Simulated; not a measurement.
Start from SnO₂ in the rutile structure (space group P4_2/mnm, No. 136; a = 4.7692 Å, c = 3.2120 Å). Axes: x, y, z lie along a, b, c of the conventional cell.

Computed with PBEsol, no spin-orbit coupling.

Modification: the cell is scaled by 1.0240 in all directions; the atoms relax in the strained cell.

Question: Predict the stress tensor and what it implies for the stiffness.

Answer: Stress of the strained cell less that of the base (GPa, compression positive):
```
 -10.41    0.00    0.00
   0.00  -10.41    0.00
   0.00    0.00  -14.00
```

Then B = −ΔP/(ΔV/V₀) with ΔV/V₀ = 0.0737 gives secant stiffness values (nonlinear terms included at this strain): B (at held cell shape, above the free-shape value) ≈ 157 GPa.

As a check, the harmonic strain energy −½ V₀ Δσ:ε is 32 meV/atom; the computed energy rise is 35 meV/atom.

No phonon test of stability was made.
